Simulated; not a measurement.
**Tl: pressure series**

Consider Tl in the hcp (Mg type) structure (space group P6_3/mmc, No. 194).

```
Tl
1.0
    3.51996     0.00000     0.00000
   -1.75998     3.04838     0.00000
    0.00000     0.00000     5.60163
Tl
2
Direct
  0.33333   0.66667   0.75000
  0.66667   0.33333   0.25000
```

Cell and atoms are relaxed at each pressure.

Calculations: r2SCAN, scalar-relativistic without spin-orbit coupling.

Notes on the quantities. enthalpy: H = E + PV relative to the base's energy.

```tsv
case	enthalpy	shortest interatomic distance	density
base	–	3.460 Å	11.29 g/cm³
pressure −2 GPa	-0.39 eV/atom	3.538 Å	10.44 g/cm³
pressure −1 GPa	-0.19 eV/atom	3.496 Å	10.91 g/cm³
pressure 3 GPa	+0.54 eV/atom	3.381 Å	12.19 g/cm³
pressure 7 GPa	+1.21 eV/atom	3.308 Å	13.09 g/cm³
pressure 15 GPa	+2.44 eV/atom	3.213 Å	14.41 g/cm³
pressure 30 GPa	+4.51 eV/atom	3.094 Å	16.15 g/cm³
pressure 50 GPa	+7.00 eV/atom	?	?
pressure 75 GPa	+9.84 eV/atom	2.907 Å	19.41 g/cm³
pressure 100 GPa	+12.48 eV/atom	2.844 Å	20.70 g/cm³
```

### Question
Complete the table.

### Answer

- pressure 50 GPa, shortest interatomic distance: 2.993 Å
- pressure 50 GPa, density: 17.82 g/cm³

Load acts through the strain it causes; cell and atoms are relaxed under it. Stability against distortions was not tested. Competing high-pressure phases were not computed.
